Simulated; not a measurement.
**ZrSe2: response to strain**

Take ZrSe$_{2}$ in the CdI2 type structure (space group P-3m1, No. 164; a = 3.7351 Å, c = 6.0310 Å; layered, stacked along the Cartesian z axis) as the base. Axes: x lies along a and z along c of the hexagonal cell.

Strains are applied to the cell and any free atomic positions relax; under biaxial strain the out-of-plane vector relaxes too.

Calculations: PBE-D3(BJ)/PAW, no spin-orbit coupling, earlier PAW set.

Notes on the quantities. pressure: mean of the normal stresses, compression positive; energy relative to the base: free energy F.

| case | band gap | shortest interatomic distance | pressure | energy relative to the base |
|---|---|---|---|---|
| base | zero | 2.684 Å | 0.0 GPa | 0 meV/atom |
| biaxial strain +2.27 %, plane normal [001], relaxed out of plane | ___ | 2.701 Å | -1.8 GPa | – |
| isotropic strain −3.65 % | zero | 2.647 Å | 5.6 GPa | +41 meV/atom |
| isotropic strain +1.22 % | 0.18 eV | 2.696 Å | ___ | +3.8 meV/atom |
| uniaxial strain ε_xx = −0.69 % | zero | ___ | 0.3 GPa | +0.4 meV/atom |
| uniaxial strain ε_yy = −0.65 % | zero | ___ | 0.3 GPa | +0.4 meV/atom |

Q: Complete the table.

A: 
- biaxial strain +2.27 %, plane normal [001], relaxed out of plane, band gap: 0.12 eV
- isotropic strain +1.22 %, pressure: -1.3 GPa
- uniaxial strain ε_xx = −0.69 %, shortest interatomic distance: 2.680 Å
- uniaxial strain ε_yy = −0.65 %, shortest interatomic distance: 2.679 Å

Whether these cells are dynamically stable was not tested. All final runs are without spin polarisation. Gaps under 0.05 eV, about the width of the smearing, are given as zero. A zero or small gap of ZrSe2 can be the functional's error rather than a property of the material.
